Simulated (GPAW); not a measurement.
GPAW 25.7.0, DFT, PBE, plane waves, PAW datasets of gpaw-data 1.0.1: Li3Bi (from the phase in space group 225, mp-23222), 4 atoms. Basis and mesh were picked for this test and aren't claimed converged.

```
Item                                                                  Result
-------------------------------------------  -------------------------------
cell                                         4.73, 4.73, 4.73 Å; 60, 60, 60°
task                                                                     scf
mode.name                                                                 pw
mode.ecut                                                             350 eV
xc                                                                       PBE
k mesh                                                                 6×6×6
kpts.gamma                                                              true
occupations.name                                                 fermi-dirac
occupations.width                                                     0.1 eV
convergence.density (electrons an electron)                            1e-05
maxiter                                                                  150
parallel.kpt                                                               2
parallel.band                                                              1
parallel.domain                                                            1
parallel.sl_auto                                                       false
parallel.augment_grids                                                  true
eigensolver.name                                               dav (default)
eigensolver.niter                                                2 (default)
mixer.method                                              separate (default)
convergence.eigenstates (eV² an electron)                    4e-08 (default)
convergence.energy (eV an electron)                         0.0005 (default)
k-points after symmetry                                                   16
bands                                                                     15
electrons                                                                 18
plane waves                                                             1139
coarse grid                                                         21*21*21
symmetry operations                                                       48
```

Settings of this run: mixer.beta = 0.1, mixer.nmaxold = 1, mixer.weight = 50, mixer.backend = pulay; 2 ranks.

```tsv
iteration	energy (eV)	log10 change of eigenstates	log10 change of density
2	-12.490076	-1.49	-1.36
3	-12.451407	-2.68	-1.41
4	-12.426130	-3.53	-1.45
5	-12.410012	-4.03	-1.50
6	-12.399632	-4.23	-1.55
7	-12.392919	-4.37	-1.59
8	-12.388587	-4.49	-1.63
9	-12.385817	-4.60	-1.68
10	-12.384081	-4.75	-1.72
11	-12.383030	-4.88	-1.76
12	-12.382434	-4.95	-1.80
13	-12.382137	-5.00	-1.85
14	-12.382036	-5.04	-1.89
15	-12.382059	-5.08	-1.93
…	…	…	…
48	-12.384335	-7.42	-3.25
49	-12.384339	-7.50	-3.29
50	-12.384342	-7.57	-3.33
51	-12.384345	-7.65	-3.37
52	-12.384347	-7.72	-3.41
53	-12.384349	-7.80	-3.45
54	-12.384350	-7.87	-3.49
55	-12.384352	-7.95	-3.53
…	…	…	…
86	-12.384360	-10.23	-4.73
87	-12.384360	-10.31	-4.77
88	-12.384360	-10.38	-4.81
89	-12.384360	-10.45	-4.85
90	-12.384360	-10.53	-4.89
91	-12.384360	-10.60	-4.93
92	-12.384360	-10.67	-4.96
93	-12.384360	-10.75	-5.00
```

It converged after 93 SCF iterations.

Question: The cycle is slow. Which setting should be changed?

Answer: This is not unique; one that fits is mixer.nmaxold = 10 (17 SCF iterations) or mixer.nmaxold = 5 (18 SCF iterations), all else kept. With more settings changed, the fewest of all runs of this system: mixer.beta = 0.6, mixer.nmaxold = 8, mixer.weight = 1 (10). The first change moves the result by: energy under 0.001 meV/atom. Counts are of single runs.
